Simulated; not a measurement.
## Ca–O bond length (Å) in related cells

A. CaO (rock salt, Fm-3m)
B. Ca(HO)2 (P-3m1)

Plane-wave PAW calculations with the program, its default PAW set. Each column's cells are at rest at that level. The structures are the rest points that the relaxations reached, not proven lowest. Atoms count as bonded under 1.18 times the sum of their covalent radii (1.35 for H and a metal); two metal atoms count in their first shell alone, and not where both have two or more other neighbours (but for close pairs of Ga, In, Hg or Tl). Mean, with the range where bonds differ.

```csv
cell,PBE+D3(BJ)
A,2.392
B,2.366
```

With PBE+D3(BJ) the value of A exceeds that of B by 0.026 Å.
